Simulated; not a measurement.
# Si on the Zn site + O vacancy (Si_Zn+V_O) (wurtzite ZnO host)

The numbers are results of PBE, PAW (plane waves to 420 eV), not measurements. The supercell holds 96 host sites (3×2×2 repeats of a cell of 8 atoms), with a 2×2×2 shifted k-point sampling for the final energies. Sites at the start: the Zn site; O 2.00 Å away. Charged cells carry a point-charge image correction with potential alignment at far atoms. Dielectric constants: PBE linear response of the host. Host gap at this level: 0.74 eV. A cell of this size leaves errors of a few tenths of an eV. The semilocal functional narrows the gap, so deep levels can fall outside it. Spin–orbit coupling is left out. Each state is the lowest found from its start.

Formation energies E_f are given with the Fermi level at the valence-band maximum. Chemical conditions: O-rich (Δμ(O) = 0.00 eV, Δμ(Zn) = -2.85 eV, Δμ(Si) = -8.35 eV, bounded by alpha cristobalite; only phases computed here count, gases as isolated molecules at 0 K); Zn-rich (Δμ(O) = -2.85 eV, Δμ(Zn) = 0.00 eV, Δμ(Si) = -2.66 eV, bounded by alpha cristobalite; only phases computed here count, gases as isolated molecules at 0 K). Reference phases: O: O2 molecule in a box, Si: silicon, Zn: hcp Zn.

The name describes the start; the neighbours show where the atoms ended.

Charges with a result: +2, +1, 0, −1. Others weren't obtained, and one of them could lie lower, also by skipping a charge.

```tsv
charge	moment (μB)	largest move off a lattice site (Å)	neighbours of the last Si atom of the defect at the end (Å)	image correction with alignment (eV)	E_f, O-rich (eV)	E_f, Zn-rich (eV)
+2	not spin-polarised	0.33	O 1.70, O 1.70, O 1.70, Zn 3.10	0.49	5.92	0.23
+1†	quenched	0.34	O 1.69, O 1.70, O 1.70, Zn 3.05	0.13	–	–
0†	not spin-polarised	0.34	O 1.70, O 1.70, O 1.70, Zn 3.00	0.00	–	–
−1†	quenched	0.32	O 1.71, O 1.71, O 1.71	0.13	–	–
```

† Not settled in this cell, so no level or formation energy is given (carriers in band states on this shifted mesh would put the energy too high): charge +1: a level filled in part, carriers not clearly localised, level within 0.1 eV of a band edge or past it; charge 0: carriers not clearly localised, level within 0.1 eV of a band edge or past it; charge −1: a level filled in part, level within 0.1 eV of a band edge or past it.

Starting moments that weren't kept: charge +1 began with 1 μB and ended with 0.0; charge −1 began with 1 μB and ended with 0.0.

Flagged in the runs: a doubtful potential alignment, a host whose relaxation on this sampling wasn't shown to rest.

All states together cost about 8 core-hours (a rough figure).
